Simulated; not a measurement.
## H on the 1x1 (111) surface of fcc Al, one in a 2x1 cell, started at the site 'hollow Al-Al-Al over Al at depth 2.3 Å'

Level of theory: PBE (plane waves to 420 eV, PAW).

Slab: 9 atoms, 7.0 Å thick at the start under the adsorbate (thin: gaps and levels are the slab's own); k 6x12x1, smearing 0.1 eV, dipole-corrected; 4 atoms held, the rest relaxed; held to the start's symmetry, so lower structures may exist; no spin, no spin-orbit, no U, no dispersion correction. At the end it is bonded to 3 Al. In PBE this state lies 0.10 eV over the lowest of the starts that converged ('bridge Al-Al (span 2.9 Å)').

```yaml
adsorption energy against ½ H2(g): 0.37 eV
work_function_of_the_top_face: 4.04 eV
change_of_the_work_function: 0.011 eV
change_of_the_step_from_the_bottom_to_the_top_vacuum_level_against_the_clean_slab: -0.019 eV
energy_released_by_relaxation: 0.11 eV
height of the binding atom over the mean of the host atoms within 0.3 Å of the top one: 1.040 Å
nearest_host_atoms_of_the_binding_atom: Al at 1.88 Å, two Al at 2.00 Å, Al at 3.38 Å
largest_move_of_a_host_atom: 0.16 Å
cost: about 50 core-seconds (a rough figure)
```

A negative adsorption energy means that the adsorbate is more stable on the surface than in its reference.
